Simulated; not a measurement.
**A computed series for YCl: thickness series**

The reference is YCl (space group R-3m, No. 166; a = 3.727 Å, c = 27.613 Å (hexagonal axes); ferromagnetic in this run with 1.70 μB per four-atom cell, mostly outside the site spheres (sensitive to the mesh); layered, stacked along the Cartesian z axis).

Free-standing slabs (a layer here is one Y and one Cl plane, half of a Cl–Y–Y–Cl sheet, so odd counts cut through Y–Y bonds and leave a bare Y face) normal to the stacking axis with 15 Å of vacuum; in-plane cell relaxed.

The values are results of DFT with r2SCAN+rVV10, PAW potentials and a 500 eV plane-wave cutoff, no spin-orbit coupling, not measurements.

Notes on the quantities. excess energy per area of both faces: slab less bulk energy over the cell's area: twice a surface energy; uncertain by up to 0.08 J/m²; layer's space group: with vacuum.

```csv
change,band gap,largest site moment,excess energy per area of both faces,layer's space group,in-plane lattice parameter a
base,zero,0.26 μB,–,–,3.727 Å
1 layer,0.75 eV,0.02 μB,1.41 J/m²,P3m1 (No. 156),3.592 Å
2 layers,zero,0.27 μB,___,P-3m1 (No. 164),___
3 layers,zero,0.26 μB,1.4 J/m²,P3m1 (No. 156),3.675 Å
```

Question: Some entries are withheld; estimate them.

Answer: 
- 2 layers, excess energy per area of both faces: 0.22 J/m²
- 2 layers, in-plane lattice parameter a: 3.724 Å

Other magnetic orders, which the real material may have, were not ruled out. The excess energy carries the mismatch between the slab's and the bulk's meshes. Stability against distortions was not tested. Seeded moments were not kept for 1 layer, which still isn't non-magnetic: it has spin density of both signs that cancels in total (0.92 μB per cell in absolute value), and its gap belongs to that state.
